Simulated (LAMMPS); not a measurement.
Impacts of Si atoms on a fresh (001) slab of Si (diamond structure) at 300 K, 7° from the normal (azimuth 22°), up to 40 at each energy; slab depth and time followed grow with the energy.

All values are model results, not measurements: classical MD, pair style tersoff/zbl, file SiC.tersoff.zbl (LAMMPS).

```csv
energy (eV),mean depth of stopped ions (Å)
20,0.225
50,1.92
200,3.97
300,5.42
500,14.0
750,23.3
```

Fit a power law, ln y = a + b ln x, to these rows (x is the first column, y the second) and predict the run at x = 100.

Least squares gives a = -4.5202 and b = 1.143. At x = 100 the fit predicts 2.10 Å. The run itself gave 2.8 ± 0.3 Å, so the fit is 25 % low. This miss says little about the power law itself: the 20 eV mean is only 0.22 ± 0.22 Å, an average over depths above and below the old surface, so its logarithm is hardly fixed, yet it pulls strongly on the slope.

Caution: depths under zero lie above the old surface, the extra atoms can include the ion, and sites are counted after a short relaxation.

Caution: no electronic stopping, which lengthens ranges.

Caution: the (001) face starts bulk-cut, without dimer rows.

Caution (1 of the 7 runs): some ions came near the held bottom, so the tail is cut.
